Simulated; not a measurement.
Structure of partly ordered In8Ga8Zn8O34 on rock-salt TiN (001) (periodic cell): The first 64 atoms are the crystal; the cell repeats, so the film has two interfaces. The lateral cell is the crystal's; the film's thickness and make-up were set by hand, and it can trade atoms with the crystal's faces. No test for moments was run.

The film was packed at random, melted and quenched on the CHGNet potential while the crystal's atoms were held, annealed with the faces free, and all was then relaxed with DFT. O and N atoms were pushed apart under 1.9 Å during the dynamics, to hinder bonds among them. The hot cell started wider than the set density and was brought back towards it in steps. It is the lowest in DFT energy of 8 quenches. It is a model cell: composition and starting density were chosen by hand. No dispersion term was used.

```
CELL_PARAMETERS angstrom
      8.49380     0.00000     0.00000
      0.00000     8.49380     0.00000
      0.00000     0.00000    19.61767
ATOMIC_POSITIONS crystal
  N  0.23438 0.24821 0.01699
  N  0.98348 0.99841 0.02090
  N  0.23250 0.75065 0.01994
  N  0.98613 0.49761 0.02082
  N  0.73667 0.24681 0.01965
  N  0.48680 0.00194 0.02069
  N  0.73592 0.74964 0.01688
  N  0.48883 0.50177 0.01970
  N  0.23890 0.99848 0.12364
  N  0.98903 0.24747 0.12461
  N  0.23927 0.49827 0.12384
  N  0.98804 0.74820 0.12395
  N  0.73854 0.99776 0.12329
  N  0.48885 0.24855 0.12249
  N  0.73878 0.49830 0.12380
  N  0.48902 0.74913 0.12490
  N  0.24221 0.24618 0.23478
  N  0.99164 0.99684 0.23559
  N  0.24194 0.74735 0.23543
  N  0.99173 0.49611 0.23590
  N  0.74275 0.24643 0.23605
  N  0.49262 0.99746 0.23434
  N  0.74258 0.74700 0.23663
  N  0.49225 0.49719 0.23378
  N  0.24963 0.99496 0.33958
  N  0.99593 0.24225 0.34081
  N  0.24437 0.49568 0.33689
  N  0.99667 0.74636 0.33915
  N  0.74320 0.99509 0.33985
  N  0.49631 0.24271 0.34074
  N  0.74302 0.49536 0.33942
  N  0.49588 0.75226 0.33946
  Ti 0.97990 0.24656 0.00828
  Ti 0.23299 0.99838 0.01362
  Ti 0.97951 0.75042 0.01320
  Ti 0.23021 0.50066 0.01671
  Ti 0.49093 0.24770 0.01258
  Ti 0.73621 0.99952 0.00951
  Ti 0.49022 0.75475 0.02086
  Ti 0.74170 0.49673 0.01565
  Ti 0.98794 0.99921 0.12678
  Ti 0.23841 0.24658 0.12624
  Ti 0.98912 0.49622 0.12712
  Ti 0.23688 0.74986 0.12669
  Ti 0.48984 0.00143 0.12524
  Ti 0.73935 0.24661 0.12766
  Ti 0.48919 0.49687 0.12514
  Ti 0.73957 0.74889 0.12713
  Ti 0.99231 0.24456 0.23410
  Ti 0.24402 0.99692 0.23220
  Ti 0.99098 0.74831 0.23298
  Ti 0.24138 0.49646 0.23238
  Ti 0.49291 0.24391 0.23169
  Ti 0.74005 0.99609 0.23317
  Ti 0.49331 0.75157 0.23172
  Ti 0.74233 0.49722 0.23259
  Ti 0.99257 0.99398 0.34559
  Ti 0.25519 0.23745 0.34302
  Ti 0.99600 0.49583 0.34546
  Ti 0.24723 0.75274 0.34342
  Ti 0.50134 0.99303 0.36039
  Ti 0.73930 0.24436 0.34234
  Ti 0.49377 0.49893 0.34424
  Ti 0.74567 0.74614 0.34798
  In 0.45230 0.74846 0.72971
  In 0.75347 0.78054 0.62996
  In 0.49418 0.52280 0.88731
  In 0.90923 0.96664 0.77349
  In 0.19350 0.82746 0.64062
  In 0.22492 0.24049 0.88833
  In 0.70159 0.49631 0.48496
  In 0.31376 0.18908 0.54738
  Ga 0.21702 0.76279 0.89551
  Ga 0.77164 0.43514 0.72164
  Ga 0.13215 0.52748 0.76778
  Ga 0.47883 0.46129 0.61064
  Ga 0.00765 0.77742 0.47408
  Ga 0.06567 0.48454 0.59980
  Ga 0.00537 0.23448 0.45966
  Ga 0.56977 0.90029 0.85846
  Zn 0.91400 0.16007 0.62420
  Zn 0.23462 0.18309 0.71356
  Zn 0.75765 0.24098 0.87121
  Zn 0.84013 0.63994 0.86046
  Zn 0.58381 0.12328 0.70187
  Zn 0.25393 0.49595 0.46140
  Zn 0.42873 0.79953 0.50474
  Zn 0.66013 0.11665 0.51628
  O  0.73715 0.23912 0.76560
  O  0.23070 0.99124 0.91412
  O  0.24804 0.50977 0.91660
  O  0.71789 0.04573 0.61013
  O  0.49310 0.98478 0.77706
  O  0.71277 0.01578 0.90944
  O  0.48198 0.51956 0.43613
  O  0.30105 0.94540 0.55959
  O  0.57331 0.65299 0.56079
  O  0.27752 0.46238 0.56314
  O  0.22359 0.73431 0.44586
  O  0.40381 0.22842 0.65359
  O  0.79365 0.72186 0.44700
  O  0.56205 0.32136 0.54474
  O  0.62245 0.69483 0.81808
  O  0.47439 0.26990 0.91010
  O  0.99802 0.74534 0.91465
  O  0.00494 0.47470 0.44471
  O  0.97921 0.24431 0.91412
  O  0.01042 0.70655 0.56763
  O  0.77796 0.25394 0.44901
  O  0.25099 0.69445 0.80422
  O  0.44754 0.76888 0.91869
  O  0.05612 0.24634 0.55515
  O  0.20551 0.32377 0.78789
  O  0.73265 0.47126 0.91347
  O  0.87939 0.39594 0.63991
  O  0.52237 0.98765 0.45347
  O  0.56881 0.51294 0.69601
  O  0.91511 0.53968 0.77849
  O  0.07100 0.03713 0.68463
  O  0.23621 0.24823 0.44317
  O  0.99339 0.99532 0.44508
  O  0.16379 0.57468 0.67712
```

Calculation: PBE, scalar-relativistic without spin-orbit coupling (plane waves to 420 eV, PAW). Sampling: a 3×3×1 Γ-centred mesh; Fermi-Dirac width 0.1 eV; no spin polarisation. On the 2D mesh stress components reach 5.0 GPa and force components 0.14 eV/Å. The crystal spans z = 0.2 to 7.1 Å (c = 19.6 Å).

The quench (nominally 320 K/ps over its main leg) was far faster than any real one, so the model tends to hold more defects than a real film. A cell of this size samples the disorder only roughly.

log10 of the states by slice (weights in the atoms' Voronoi cells, binned by the atoms' height, so slices without atoms are blank; states per eV and 1 Å slice, plus 0.01; Gaussian width 0.15 eV), x = z in Å, y = E - EF in eV:

```
|90909097655565564560|
|90909097655565564660|
|90909097655555564560|
|90808096654555554560|
|80808085554555554550|
|80808085554554454560|
|80808084544444443450|
|70808074432332221340|
|70707063320110010130|
|70707063321242221240|
|70707074423565453340|
|70707073423564443240|
|60706062423555553240|
|50606052212444442120|
|50505051423334253240|
|60606062645556364360|
|70606073866756464460|
|70606083867877576580|
|80707084867877687680|
|80707084867877687680|
|80707084877877687680|
|80808084877877687680|
|80808084877877677680|
|80808085866777676680|
|90808095866777676680|
|90909095866777676680|
|90909095866777676680|
|90909085876777676780|
|80909084876777676780|
|80808084877777676780|
|80808084777777776780|
|80909084777776776770|
```
Scale: ten equal steps from -2.000 (start of '0') to 1.429 (end of '9'), in the order '0123456789'; x runs from 0.490 to 19.1, y from -6.00 (bottom) to 1.75 (top).

The crystal has no gap. Summed from the Fermi level, the states in the middle of the film pass 0.03 per atom as follows. Filled states set in 0.8 eV below the Fermi level and empty ones 0.5 eV above. These are onsets in a thin model, which defect states and tails from the crystal can set; they aren't measured barriers. The first filled states in the film are gap states: its filled states pass 0.2 per atom only at -2.2 eV. Semilocal gaps of insulators fall short by up to several eV, and these onsets with them.
